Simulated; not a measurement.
The starting structures come from a database of crystals and need not be the phases stable at ambient conditions.

By LDA and PBEsol, the system below comes out a metal.

Consider the following.

```
Co3Si
1.0
    3.97279     0.00000     0.00000
    0.00000     4.97647     0.00000
    0.00000    -2.48824     4.30975
Co Si
6 2
Direct
  0.25000   0.33495   0.16748
  0.75000   0.66505   0.83252
  0.75000   0.16747   0.83252
  0.25000   0.83252   0.16748
  0.25000   0.83252   0.66505
  0.75000   0.16747   0.33495
  0.25000   0.33333   0.66667
  0.75000   0.66667   0.33333
```

Space group of this cell: P6_3/mmc. The cell is taken as given; by PBEsol its mean pressure is -12.7 GPa.

The current runs along the normal of the first two printed vectors, the (100) plane. All runs by the program, plane waves and PAW, without spin polarization or spin-orbit coupling, so all values are for the non-magnetic state, although a compound this rich in Co may well be magnetic; the base is PBEsol.

```json
[
 {"run": "base", "mean pressure (GPa)": "-12.7", "G/A, both spins (10¹⁵ S/m²)": "0.45"},
 {"run": "all lengths scaled by 0.98", "mean pressure (GPa)": "2.2", "G/A, both spins (10¹⁵ S/m²)": "0.47"},
 {"run": "all lengths scaled by 1.02", "mean pressure (GPa)": "-23.6", "G/A, both spins (10¹⁵ S/m²)": "0.42"},
 {"run": "lda in place of pbesol", "mean pressure (GPa)": "-19.5", "G/A, both spins (10¹⁵ S/m²)": "0.47"},
 {"run": "lengths across the current scaled by 0.98, ions clamped", "mean pressure (GPa)": "-3.1", "G/A, both spins (10¹⁵ S/m²)": "0.48"},
 {"run": "lengths across the current scaled by 1.02, ions clamped", "mean pressure (GPa)": "-20.4", "G/A, both spins (10¹⁵ S/m²)": "0.45"},
 {"run": "lengths along the current scaled by 0.97, ions clamped", "mean pressure (GPa)": "-5.6", "G/A, both spins (10¹⁵ S/m²)": "…"},
 {"run": "lengths along the current scaled by 1.03, ions clamped", "mean pressure (GPa)": "-18.3", "G/A, both spins (10¹⁵ S/m²)": "0.47"}
]
```

Task: Fill in the missing entries.

Result: 
- lengths along the current scaled by 0.97, ions clamped, G/A, both spins (10¹⁵ S/m²): 0.46
